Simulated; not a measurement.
The structure below was relaxed with Kohn–Sham DFT with the r2SCAN+rVV10 functional, run with PAW and 500 eV plane waves, scalar-relativistic without spin-orbit coupling, earlier PAW set.

```
CELL_PARAMETERS angstrom
      3.16857     0.00000     0.00000
     -1.58429     2.74406     0.00000
      0.00000     0.00000     6.83282
ATOMIC_POSITIONS crystal
  S  0.66667 0.33333 0.27119
  W  0.00000 0.00000 0.50000
  S  0.66667 0.33333 0.72881
```

Find the space group and the Wyckoff positions.

Space group P-6m2 (No. 187); a = b = 3.169 Å, c = 6.833 Å, α = β = 90.00°, γ = 120.00°

```tsv
atom	site	symmetry	x	y	z
S	2i	3m.	0.6667	0.3333	0.2712
W	1b	-6m2	0.0000	0.0000	0.5000
```

Describe the coordination.

The crystal has 3 atoms in its conventional cell. Lattice parameters: a = b = 3.1686 Å, c = 6.8328 Å, α = β = 90.00°, γ = 120.00°. S is coordinated by 3 W at 2.406 Å (trigonal pyramidal). W sees 6 S at 2.406 Å (trigonal prismatic). (Neighbours: up to the widest gap in distance over summed covalent radii, below 1.35, at either atom; cation-cation and far metal-metal contacts left out.)

With W present, leaving out spin-orbit coupling can change the band edges. Stability against distortions was not tested. The cell was made from WS₂ (space group R3m, No. 160; layered, stacked along the Cartesian z axis) by this change: the layers are restacked (one layer a cell, next layer not shifted, start P-6m2; a/√3 is a third of the long diagonal of a hexagonal layer's cell, and shifts in brackets are in units of the in-plane vectors) and relaxed.
